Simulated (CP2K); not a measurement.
## A short convergence ladder for CdS (F-43m, 2 atoms in the cell)

```yaml
crystal:
  lattice:
    - [4.09478, 0.00000, 0.00000]
    - [2.04739, 3.54619, 0.00000]
    - [2.04739, 1.18206, 3.34338]
  atoms:
    - { symbol: Cd, position: [0.00000, 0.00000, 0.00000] }
    - { symbol: S, position: [0.25000, 0.25000, 0.25000] }
```

Base method: PBE, GPW, DZVP-MOLOPT-SR-GTH basis, GTH-PBE potentials (GTH_POTENTIALS) (CP2K 2026.2).

Base settings: CUTOFF = 500 Ry; REL_CUTOFF = 60 Ry; SMEAR/METHOD = FERMI_DIRAC; ELECTRONIC_TEMPERATURE = 232.09 K; KPOINTS/SCHEME = MONKHORST-PACK 3 3 3; XC_FUNCTIONAL = PBE; Cd/BASIS_SET = DZVP-MOLOPT-SR-GTH-q12; Cd/POTENTIAL = GTH-PBE-q12; S/BASIS_SET = DZVP-MOLOPT-SR-GTH-q6; S/POTENTIAL = GTH-PBE-q6.

Core times come from one kind of shared machine, to one figure; runs under 30 s give none.

**The size of the supercell around a displaced atom**

On CdS (F-43m, 4 atoms in the cell), and larger cells.

In this ladder: GAMMA_CENTERED = T.

Steps: 2 x 1 x 1, 2 x 2 x 1 and 2 x 2 x 2 supercells, with one S atom moved by 0.02 angstrom along a cubic axis (the direction a1 + a2 - a3 of the two-atom cell above, not its Cartesian z). The k-meshes are 2 x 3 x 3, 2 x 2 x 3 and 2 x 2 x 2, so the sampling gets somewhat denser along the doubled directions, and the steps mix this with the effect of size.

Only quantities that move along the ladder and can be compared are tabulated.

| atoms | largest change of a force by the displacement (eV/Å) | core time / last (rough) |
|---|---|---|
| 4 | 0.1467 | 0.3 |
| 8 | 0.1697 | 0.8 |
| 16 | 0.1715 | 1 |

Smallest size that holds the largest change of a force by the displacement within 0.005 eV/Å of the last step, with all finer ones: 8; the step before is off by 0.025 eV/Å.

On the base run: the starting cell has typed, rounded lattice constants, without a prior relaxation at this level. Its lattice was rescaled by up to half a per cent. Values carry the incompleteness of an atom-centred basis. In the base run, with a pressure of about 6 GPa the cell is away from its equilibrium volume at this level.

Geometry of the run shown, against that cell: 2 x 2 x 2 supercell, one S atom moved by 0.02 angstrom along a cubic axis.
